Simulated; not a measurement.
Gd, element substitutions

The parent structure is Gd in the hcp (Mg type) structure (space group P6_3/mmc, No. 194; a = 3.566 Å, c = 5.695 Å; ferromagnetic).

Each row replaces one element on all its sites; cell and atoms are relaxed.

The values are results of DFT with PBEsol, PAW potentials and a 420 eV plane-wave cutoff, without spin-orbit coupling, not measurements.

```csv
variant,shortest interatomic distance,c/a ratio
base,3.514 Å,1.597
Gd → Tb,3.424 Å,1.606
Gd → Li,…,…
Gd → Al,2.827 Å,1.667
Gd → Sc,3.169 Å,1.552
```

Complete the table.


- Gd → Li, shortest interatomic distance: 3.052 Å
- Gd → Li, c/a ratio: 1.625

Other magnetic orders, which the real material may have, were not ruled out. The 4f electrons are in the valence with no U and their state was not checked, so volumes and moments can be off. Stability against distortions was not tested. For Al in this form, whether it has been made was not checked. Spin-polarised in the final run: Tb and base; the other runs are not. This is not the structure that Li has at room temperature and ambient pressure. This is not the structure that Al has at room temperature and ambient pressure.
